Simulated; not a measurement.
The (100) surface of fcc La in its 1x1 cell, outermost plane spacing 2.64 Å in the ideal cut

Method: r2SCAN, at the PBE geometry (plane waves to 500 eV, PAW).

Set-up: 5 atoms, 10.6 Å thick at the start; mesh 10x10x1; 0.1 eV smearing; dipole correction on; single point; on the structure that PBE left under its start's symmetry; no spin, no spin-orbit, no U.

```yaml
surface energy (mean of both faces): 0.71 J/m²
work_function_of_the_top_face: 2.78 eV
cost: around 90 core-seconds (rough)
```
